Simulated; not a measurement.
We consider CsCl-type TiRu, described by rVV10 (PAW).

Run with plane-wave cutoff 500 eV, no spin polarisation, scalar-relativistic PAW data made under PBE.

Computed at the level's own relaxed cell.

Estimate the equilibrium volume per atom and equilibrium lattice constant a that the calculation returns.


- equilibrium volume per atom: 14.87 Å³/atom
- equilibrium lattice constant a: 3.098 Å
